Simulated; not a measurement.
Take SnTe in the rock salt structure (space group Fm-3m, No. 225; a = 6.4092 Å) as the base. Axes: x, y, z lie along the cube axes.

Computed with an electronic-structure code, PBE, PAW, cutoff 420 eV, no spin-orbit coupling.

For the base:

| Item | Value |
|---|---|
| Pressure | 0.0 GPa |
| Volume per atom | 32.91 Å³ |
| Band gap | 0.05 eV |

Perturbation: tensile biaxial strain of 0.19 % in the plane normal to [110], as in epitaxy on a mismatched substrate; the out-of-plane cell vector and the atoms relax.

Question: Predict the new pressure, volume per atom and band gap.

Answer: The pressure (mean of the normal stresses, compression positive) stays essentially unchanged (0.0 GPa against -0.1 GPa); the volume per atom goes up by 0.09 Å³ to 33.00 Å³; the band gap becomes zero (base: 0.05 eV).

A biaxial case was relaxed in a doubled cell and then solved in the primitive one. With Te present, leaving out spin-orbit coupling can change the band edges. Whether these cells are dynamically stable was not tested. The final runs are not spin-polarised. Gaps under 0.05 eV, about the width of the smearing, are given as zero. The zero or small gap of SnTe can change with the level of theory.
